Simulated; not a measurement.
Starting geometry of a relaxation of a model of amorphous Si$_{24}$Ge$_{24}$, as a machine-learned potential (CHGNet) and a short ab initio anneal left it, thermal displacements included (the thermostat lags, so the frame can be far hotter than the set 300 K). It is a model cell: composition and starting density were chosen by hand, and all elements were melted together.

```
CELL_PARAMETERS angstrom
     10.31235     0.00000     0.00000
      0.00000    10.31235     0.00000
      0.00000     0.00000    10.31235
ATOMIC_POSITIONS crystal
  Si 0.00997 0.82981 0.22474
  Si 0.95280 0.86457 0.44251
  Si 0.78598 0.60425 0.65317
  Si 0.07784 0.37487 0.90974
  Si 0.19114 0.65781 0.67902
  Si 0.56628 0.77627 0.86862
  Si 0.96072 0.13702 0.95454
  Si 0.77398 0.88654 0.94089
  Si 0.58821 0.93940 0.08748
  Si 0.88226 0.46979 0.00123
  Si 0.94575 0.01328 0.14475
  Si 0.22568 0.49152 0.22550
  Si 0.73780 0.02996 0.75942
  Si 0.67203 0.42340 0.92046
  Si 0.43109 0.09124 0.76612
  Si 0.77390 0.65399 0.89052
  Si 0.31846 0.32065 0.37918
  Si 0.97433 0.76003 0.64023
  Si 0.42388 0.62085 0.97994
  Si 0.80801 0.01874 0.50655
  Si 0.45215 0.40202 0.93258
  Si 0.26457 0.36244 0.03604
  Si 0.61365 0.78532 0.63673
  Si 0.18942 0.41318 0.71599
  Ge 0.12356 0.14010 0.25782
  Ge 0.36744 0.81212 0.36857
  Ge 0.75702 0.16833 0.27557
  Ge 0.28998 0.12143 0.06955
  Ge 0.55771 0.00019 0.55486
  Ge 0.72200 0.19451 0.94535
  Ge 0.41790 0.34272 0.70957
  Ge 0.02784 0.93353 0.79628
  Ge 0.89538 0.21853 0.55515
  Ge 0.53332 0.61705 0.18449
  Ge 0.20735 0.05600 0.66802
  Ge 0.68266 0.36505 0.66888
  Ge 0.55305 0.15852 0.15217
  Ge 0.52329 0.44378 0.46767
  Ge 0.16576 0.27383 0.53241
  Ge 0.20454 0.72179 0.18766
  Ge 0.37912 0.92135 0.95053
  Ge 0.95325 0.37462 0.25213
  Ge 0.82242 0.62582 0.20571
  Ge 0.64397 0.38934 0.16343
  Ge 0.61044 0.79069 0.29615
  Ge 0.18730 0.97709 0.44145
  Ge 0.42379 0.66043 0.56965
  Ge 0.19872 0.73320 0.93747
```

The numbers are results of PBE, scalar-relativistic without spin-orbit coupling (plane waves to 420 eV, PAW), not measurements. Sampling: one k-point at (1/4, 1/4, 1/4); Fermi-Dirac width 0.05 eV; no spin polarisation. The cell may change its volume and shape.

Bonds are counted up to Si-Si 2.66 Å, Si-Ge 2.80 Å, Ge-Ge 2.85 Å.

Q: What does the relaxation do?

A: The energy falls by 250 meV/atom in 46 steps, and the largest force component goes from 2.22 to 0.024 eV/Å. The calculation finished and met its thresholds. The volume changes by -6.6 %, to 1024.4 Å³ (the energy change holds a step of up to some meV/atom where a fresh plane-wave basis is taken at the new cell). Stress components of up to 0.0 GPa stay. Mean coordination at one set of cut-offs (metal atoms count anions alone where O, N, F or Cl are present): Si 3.79 to 4.08, Ge 3.21 to 4.00. A later run seeded with moments lost them.

Q: Which 6 atoms move most, and how (Å, apart from the cell's own change and a common shift)?

A: 
| atom | dx | dy | dz |
|---|---|---|---|
| Ge26 | -1.18 | -1.65 | 0.12 |
| Ge28 | 0.92 | 0.92 | 1.52 |
| Ge40 | -1.71 | -0.69 | -0.45 |
| Ge25 | 1.12 | -1.33 | -0.67 |
| Ge29 | -0.46 | -0.58 | -0.95 |
| Ge36 | 0.56 | 0.88 | -0.42 |
